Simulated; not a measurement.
Functionals compared on OH on monolayer 1H WS2, one in a 3x3 cell, started at the site 'top S', in the program (plane waves, PAW). The structure was relaxed with PBE; the other rows are single points on it, each with its references at the same level. Cutoff 420 eV (500 eV for r2SCAN). The points keep PBE's geometry, so the relaxation of a polaron and the settling of charge on one site are left out.

Host crystal: monolayer 1H WS2, with a band gap (PBE, scalar-relativistic without spin-orbit coupling).

Model: 29-atom slab, 2x2x1 mesh, Fermi-Dirac 0.01 eV, dipole correction, 1 atoms held, the rest relaxed; no symmetry held; spin-polarised, ending with about 1.0 μB a cell; orders that need a larger cell were not tried, no spin-orbit, no U, no dispersion correction. At the end it is bonded to S. In PBE it is, or lies within 0.03 eV of, the lowest of the starts that converged. These notes are the PBE run's. r2SCAN: The program's check for a lower electronic state was not made. Adsorption energies are against H2O(g) − ½ H2(g). A negative adsorption energy means that the adsorbate is more stable on the surface than in its reference.

```
functional  adsorption energy (eV)  magnetic moment of the cell (μB)   rough cost of the single point
----------  ----------------------  --------------------------------  -------------------------------
PBE                           2.59                              1.00                                –
RPBE                          2.67                              1.00  around 2.8 core-minutes (rough)
r2SCAN                        2.62                              1.00      very roughly 5 core-minutes
```

The program is a quantum-chemistry and plane-wave code.
